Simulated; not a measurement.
Base system: Rh in the fcc (Cu type) structure (space group Fm-3m, No. 225).

```
Rh
1.0
    0.00000     1.91503     1.91503
    1.91503     0.00000     1.91503
    1.91503     1.91503     0.00000
Rh
1
Direct
  0.00000   0.00000   0.00000
```

The other end (x = 1) is Bi in the fcc (Cu type) structure (space group Fm-3m, No. 225; a hypothetical phase, not in the database extracts checked): 31.80 Å³/atom, gap zero; this end may not be an ambient phase.

All numbers come from DFT with PBE, PAW potentials and a 420 eV plane-wave cutoff, spin-orbit coupling left out.

Bi replaces a fraction x of Rh; each row is one arrangement (x, atoms in the cell, starting space group or random), fully relaxed.

One change was made to it. Results:

The mixing energy amounts to -0.16 eV/atom (to 0.01 eV only: unlike meshes or grids) (against an end that may be hypothetical); the deviation of the volume from the linear (Vegard-type) interpolation amounts to -10.1 %; the shortest interatomic distance goes up by 0.177 bohr (5.118 bohr → 5.295 bohr).

### Question
What was done to the base?
(A) x(Bi) = 0.75, 4 atoms, C2/m
(B) x(Bi) = 0.75, 4 atoms, P4/mmm
(C) x(Bi) = 0.25, 4 atoms, I4/mmm
(D) x(Bi) = 0.5, 4 atoms, C2/m
(E) x(Bi) = 0.25, 4 atoms, P4/mmm

### Answer
D, x(Bi) = 0.5, 4 atoms, C2/m. For comparison, the deviation of the volume from the linear in the other runs: x(Bi) = 0.25, 4 atoms, P4/mmm gives -7.8 %; x(Bi) = 0.75, 4 atoms, P4/mmm gives -3.3 %; x(Bi) = 0.25, 4 atoms, I4/mmm gives -11.2 %; x(Bi) = 0.75, 4 atoms, C2/m gives +0.1 %.

These are small ordered cells, not random alloys; other orderings at the same x differ. Stability against distortions was not tested. All final runs are without spin polarisation.
